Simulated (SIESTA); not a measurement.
Several settings converged on a (110) slab of InAs (cut from a parent of space group no. 216; 8 atoms in the cell)

```yaml
crystal:
  lattice:
    - [6.04182, 0.00000, 0.00000]
    - [0.00000, 4.27221, 0.00000]
    - [0.00000, 0.00000, 20.40828]
  atoms:
    - { symbol: As, position: [0.25000, 0.25000, 0.34300] }
    - { symbol: As, position: [0.75000, 0.75000, 0.44767] }
    - { symbol: As, position: [0.25000, 0.25000, 0.55233] }
    - { symbol: As, position: [0.75000, 0.75000, 0.65700] }
    - { symbol: In, position: [0.00000, 0.25000, 0.44767] }
    - { symbol: In, position: [0.50000, 0.75000, 0.34300] }
    - { symbol: In, position: [0.00000, 0.25000, 0.65700] }
    - { symbol: In, position: [0.50000, 0.75000, 0.55233] }
```

Base method: LDA PW92, numerical atomic orbitals DZP, PseudoDojo LDA standard norm-conserving potentials (rewritten from UPF to PSML) (SIESTA 5.4.2).

Base settings: XC.functional = LDA; XC.authors = PW92; potentials = PseudoDojo LDA standard; PAO.BasisSize = DZP; PAO.EnergyShift = 0.005 Ry; MeshCutoff = 400 Ry; kgrid.MonkhorstPack = 2 3 1; OccupationFunction = FD; ElectronicTemperature = 0.05 eV; MaxSCFIterations = 150.

**The vacuum**

The mesh stays at the base's, so the ladder's end is converged at best in this setting alone.

Only quantities that move along the ladder and can be compared are tabulated; forces are left out, as grid noise moves with the cell; the gap is left out on so coarse a mesh.

| vacuum between outermost atoms (Å) | free energy less the last step's (meV/atom) |
|---|---|
| 3.0 | -165.67 |
| 4.0 | -38.74 |
| 5.0 | -11.13 |
| 6.0 | -3.26 |
| 7.0 | -0.23 |
| 10.0 | -0.02 |
| 14.0 | 0.00 |
| 20.0 | -0.01 |
| 30.0 | 0.00 |

Smallest vacuum between outermost atoms (Å) that holds the free energy within 0.5 meV/atom of the last step, with all finer ones: 7.0; the step before is off by 3.3 meV/atom.

**The k-point mesh**

Only quantities that move along the ladder and can be compared are tabulated.

```tsv
kgrid.MonkhorstPack	free energy less the last step's (meV/atom)	largest difference of a force vector from the last step's (eV/Å)
1 2 1	134.45	0.539
2 2 1	144.50	0.250
2 3 1	37.53	0.056
3 4 1	11.95	0.034
4 5 1	3.77	0.020
4 6 1	1.29	0.011
6 8 1	0.24	0.003
8 11 1	0.02	0.001
10 15 1	0.00	0.000
```

Coarsest kgrid.MonkhorstPack that holds the forces within 0.01 eV/Å of the last step, with all finer ones: 6 8 1; the step before is off by 0.011 eV/Å.

Coarsest kgrid.MonkhorstPack that holds the free energy within 2 meV/atom of the last step, with all finer ones: 4 6 1; the step before is off by 3.8 meV/atom.

On the base run: the starting cell has typed, rounded lattice constants, without a prior relaxation at this level. The slab is cut from that crystal, and its faces are unrelaxed. Its lattice was rescaled by up to half a per cent. Spin polarisation is off, though cut faces can carry moments; a gap of a slab can lie between surface states. Values carry the incompleteness of an atom-centred basis. In the base run, forces exceed 1 eV/Å.
